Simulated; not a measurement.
H interstitial started on P in zinc-blende BP: one set of geometries, relaxed with PBE, evaluated (PAW, plane waves to 420 eV, 500 eV under r2SCAN) with PBE, r2SCAN.

Cell and caveats: 64-site cell; 2×2×2 shifted k-points; start: bound to P, open side; relaxed: H between a B and a P atom (1.24 and 1.58 Å away at charge 0); charged states image-corrected; not converged in cell size; flagged in the runs: a doubtful potential alignment, a strain field that reaches the edge of the cell.

```json
[
 {"quantity": "host gap (eV)", "PBE": "1.25", "r2SCAN": "___"},
 {"quantity": "ε(+1/0) above the VBM (eV)", "PBE": "0.56", "r2SCAN": "___"},
 {"quantity": "neutral formation energy against H2 molecule in a box (eV)", "PBE": "2.55", "r2SCAN": "___"},
 {"quantity": "largest moment on one atom at charge 0 (μB)", "PBE": "0.07", "r2SCAN": "___"}
]
```

Problem. Given the lower rungs, what does r2SCAN give?

Solution. 
- host gap (eV), r2SCAN: 1.42
- ε(+1/0) above the VBM (eV), r2SCAN: 0.62
- neutral formation energy against H2 molecule in a box (eV), r2SCAN: 2.60
- largest moment on one atom at charge 0 (μB), r2SCAN: 0.08

The program is a quantum-chemistry and plane-wave code.
